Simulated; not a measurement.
**A computed series for TaS2: thickness series**

Consider TaS2 in the CdI2 type structure (space group P-3m1, No. 164; a = 3.275 Å, c = 5.588 Å; layered, stacked along the Cartesian z axis).

Free-standing slabs (3 atom(s) a layer) normal to the stacking axis with 15 Å of vacuum; in-plane cell relaxed.

Calculations: PBEsol-D3(BJ) (PAW; 420 eV plane waves; spin-orbit coupling left out).

Notes on the quantities. excess energy per area of both faces: slab less bulk energy over the cell's area: twice a surface energy.

```tsv
case	excess energy per area of both faces	shortest interatomic distance	thickness between the outermost nuclei	in-plane lattice parameter a
base	–	2.445 Å	–	3.275 Å
1 layer	0.95 J/m²	2.451 Å	3.08 Å	3.300 Å
2 layers	1.0 J/m²	2.445 Å	8.70 Å	3.287 Å
3 layers	1.0 J/m²	2.444 Å	14.30 Å	3.282 Å
```

Slab and bulk use the same 16×16 k-mesh in the plane. The cells are undistorted, without the charge-density wave that TaS2 forms in this structure type. The final runs are not spin-polarised. An odd electron count without spin: TaS2.
